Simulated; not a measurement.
## A computed series for MgO: response to strain and stress

Take MgO (space group Pm-3n, No. 223; a = 5.590 Å) as the base. Axes: x, y, z lie along the cube axes.

Atoms relax in every strained cell; under biaxial strain the out-of-plane vector relaxes, under stress the whole cell.

All numbers come from PBEsol, spin-orbit coupling left out.

Candidates:
(a) uniaxial strain ε_xx = −5.09 %
(b) 8 GPa uniaxial compression along x
(c) 1 GPa uniaxial tension along z
(d) biaxial strain +4.54 %, plane normal [111]

Notes on the quantities. energy relative to the base: free energy F.

Q: Order them by energy relative to the base, highest first.

A: (a) uniaxial strain ε_xx = −5.09 % (+23 meV/atom), (d) biaxial strain +4.54 %, plane normal [111] (+20 meV/atom), (b) 8 GPa uniaxial compression along x (+17 meV/atom), (c) 1 GPa uniaxial tension along z (+0.3 meV/atom)

Only the symmetry that the load breaks is released, and stability is untested. This cell is a hypothetical low-density framework of MgO with fourfold-coordinated atoms, not the rock-salt structure that MgO takes in nature.
